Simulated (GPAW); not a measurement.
# GPAW on RbCaI3 (P1, 5 atoms in the cell)

The first run did not converge. Several remedies were tried. Method: DFT PBEsol, plane waves, GPAW PAW datasets PBEsol (made by gpaw-setup).

Input as run:

```python
from ase import Atoms
from ase.units import GPa
from gpaw import GPAW

atoms = Atoms(['Rb', 'Ca', 'I', 'I', 'I'],
              cell=[[4.393315, -4.389145, 0.000000],
                    [4.393315, 4.389145, 0.000000],
                    [-0.006284, 0.000000, 6.207687]],
              scaled_positions=[[0.006955, -0.003481, 0.003101],
                                [0.504391, 0.508889, 0.478594],
                                [0.499527, 0.003241, 0.480037],
                                [0.004070, 0.506432, 0.485942],
                                [0.490197, 0.490060, 0.990206]],
              pbc=True)

calc = GPAW(mode={'name': 'pw', 'ecut': 600},
            xc='PBEsol',
            kpts={'size': (2, 2, 2), 'gamma': True},
            occupations={'name': 'fixed-uniform'},
            nbands=-4,
            convergence={'bands': -2},
            symmetry={'symmorphic': False, 'tolerance': 0.0005},
            maxiter=100)

atoms.calc = calc

energy = atoms.get_potential_energy()
print('Energy (eV):', round(energy, 6))
forces = atoms.get_forces()
print('Forces (eV/Ang):')
print(forces.round(5))
stress = atoms.get_stress()
print('Stress (GPa, Voigt):', (stress / GPa).round(4))
```

Log, with long lists cut:

```
     iter     time        total  log10-change:
                         energy   eigst   dens
iter:   1 --:--:--   -15.832533   +0.18
iter:   2 --:--:--   -15.965940   -0.43  -1.34
iter:   3 --:--:--   -15.946013   -0.73  -1.40
iter:   4 --:--:--   -15.940434   -0.92  -1.48
iter:   5 --:--:--   -15.931267c  -1.59  -1.80
iter:   6 --:--:--   -15.916582   -2.34  -1.89
iter:   7 --:--:--   -15.910705   -1.63  -2.36
iter:   8 --:--:--   -15.910769c  -1.39  -2.56
iter:   9 --:--:--   -15.909677c  -1.30  -2.67
iter:  10 --:--:--   -15.909686c  -1.72  -3.20
iter:  11 --:--:--   -15.909742c  -1.64  -3.30
iter:  12 --:--:--   -15.909658c  -2.11  -3.21
iter:  13 --:--:--   -15.909658c  -2.56  -3.77
iter:  14 --:--:--   -15.909658c  -2.55  -3.85
   [... lines left out ...]
iter:  98 --:--:--   -15.909656c  -5.02  -13.94c
iter:  99 --:--:--   -15.909656c  -4.99  -13.93c
iter: 100 --:--:--   -15.909656c  -4.99  -13.94c

Did not converge!

Here are some tips:

1) Make sure the geometry and spin-state is physically sound.
2) Use less aggressive density mixing.
3) Solve the eigenvalue problem more accurately at each scf-step.
4) Use a smoother distribution function for the occupation numbers.
5) Try adding more empty states.
6) Use enough k-points.
7) Don't let your structure optimization algorithm take too large steps.
8) Solve the Poisson equation more accurately.
9) Better initial guess for the wave functions.

See details here:

    https://gpaw.readthedocs.io/documentation/convergence.html
Traceback (most recent call last):
   [... frames left out ...]
gpaw.KohnShamConvergenceError: Did not converge!  See text output for help.
```

Problem. Which changes of the SCF settings fix it?

Solution. Of the five changes tried, only one brought convergence: maxiter: 100 → default.

```csv
change,ending,iterations,energy (eV/atom),net moment (μB/atom)
"eigensolver: default → {name: cg, niter: 2}",not converged,100,–,–
maxiter: 100 → default,converged,318,-3.1819,–
mixer.beta: default → 0.05; mixer.nmaxold: default → 12,not converged,100,–,–
"eigensolver: default → {name: rmm-diis, niter: 5}",not converged,100,–,–
occupations.name: fixed-uniform → fermi-dirac; occupations.width: default → 0.2 eV,not converged,100,–,–
```

The starting cell comes from a database of computed structures (which also holds hypothetical and non-ambient phases and stackings), without a prior relaxation at this level. Its atoms were displaced at random from the sites of space group no. 8.
